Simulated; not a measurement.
## YN (rocksalt structure, Fm-3m, No. 225, started from the HgO type; run in a hexagonal cell of 6 atoms): properties by level of theory

```
level (code)         lattice constant a (Å)  cohesive energy (eV/atom)  band gap (eV)
-------------------  ----------------------  -------------------------  -------------
LDA                          4.820                       7.43           0.02
PBE                          4.906                       6.43           0.21
PBEsol                       4.856                       6.87           0.07
PBE-D3(BJ)                   4.869                       6.76           0.17
r²SCAN                       4.896                       6.41           0.58
```

Computed values are for a static lattice. Levels without +SOC have no spin–orbit coupling; where heavier elements are present it shifts gaps, mostly down, and can invert bands.  Each level is taken at its own relaxed cell. Cutoffs differ between the levels. The program's density-functional and Hartree–Fock values are scalar-relativistic unless marked +SOC, with PAW data made under PBE.

The program's density-functional and Hartree–Fock values are scalar-relativistic unless marked +SOC, with PAW data made under PBE.

A model structure was made by putting elements into a prototype or built by hand; here it ended as rocksalt, the ordinary phase of YN. The lattice constant is that of the cubic cell. The cohesive energies are taken against free atoms, and the Y atom has one unpaired electron under LDA but three under PBE; the real atom's ground state has one.

The program is an electronic-structure code.
